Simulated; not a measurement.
**KMgF3: response to strain**

Take KMgF₃ in the cubic perovskite structure (space group Pm-3m, No. 221; a = 3.991 Å) as the base.

Strains are applied to the cell and any free atomic positions relax.

Calculations: plane-wave PAW DFT at the PBEsol level (unnamed code 420 eV), spin-orbit coupling left out.

```tsv
case	shortest interatomic distance	electron mass	band gap	pressure
base	1.996 Å	0.51 mₑ (at Γ)	7.12 eV	0.1 kbar
isotropic strain +0.60 %	2.008 Å	0.50 mₑ (at Γ)	6.99 eV	-12.4 kbar
isotropic strain +1.20 %	2.020 Å	0.51 mₑ (at Γ)	6.86 eV	-23.8 kbar
isotropic strain +1.80 %	2.032 Å	0.51 mₑ (at Γ)	6.74 eV	-34.3 kbar
isotropic strain +2.40 %	2.044 Å	0.51 mₑ (at Γ)	6.62 eV	-43.8 kbar
isotropic strain +3.00 %	2.056 Å	0.51 mₑ (at Γ)	6.50 eV	-52.5 kbar
```

Effective masses come from finite differences of ±0.01 Å⁻¹. Whether these cells are dynamically stable was not tested.
